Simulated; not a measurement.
# Refining one setting for TiO2 (P1, 6 atoms in the cell)

```
TiO2
1.0
    4.59984     0.00000     0.00000
    0.00000     4.59984     0.00000
    0.00000     0.00000     2.95921
Ti O
2 4
Direct
  0.52041   0.54194   0.98945
  0.00234   0.00349   0.51007
  0.69805   0.68333   0.50101
  0.29070   0.28602   0.46086
  0.80925   0.17489   0.03371
  0.17924   0.81033   0.00490
```

Method: HSE06, PAW files made with PBE (plane waves).

The starting cell comes from a database of computed structures (which also holds hypothetical and non-ambient phases and stackings), without a prior relaxation at this level. Its atoms were displaced at random from the sites of space group no. 136. In the base run, with a pressure of about 4 GPa the cell is away from its equilibrium volume at this level. In the base run, forces exceed 1 eV/Å. The program's pressure includes its estimate of the finite-basis (Pulay) stress.

Held fixed: basis.ecutwfc = 420 eV; hamiltonian.xc = hse06; hamiltonian.pseudopotentials = {kind: paw} (an earlier, softer set of the program's PAW files); scf.occupations.method = fixed.

ΔF is the free energy per atom less that of the last row (4 4 5).

The series runs over kpoints.mp_grid.grid = 2 2 4; 3 3 4; 3 3 5; 4 4 5.

From which setting on does the pressure stay within 0.1 GPa of the last one?

From kpoints.mp_grid.grid = 3 3 4 on; the one before it is off by 0.12 GPa. The value it settles on is 3.75 GPa at this level of theory and with the other settings as held.

```tsv
kpoints.mp_grid.grid	ΔF (meV/atom)	pressure (GPa)	largest force (eV/Å)	gap on the mesh (eV)	k-points
2 2 4	4.3	3.87	4.733	2.989	12
3 3 4	1.00	3.77	4.780	3.037	19
3 3 5	0.09	3.75	4.783	3.037	23
4 4 5	0.00	3.75	4.786	3.018	42
```

The gap is read on the k-point mesh of the run and can differ from the gap over the whole zone at this level.

Keys are those of the program.
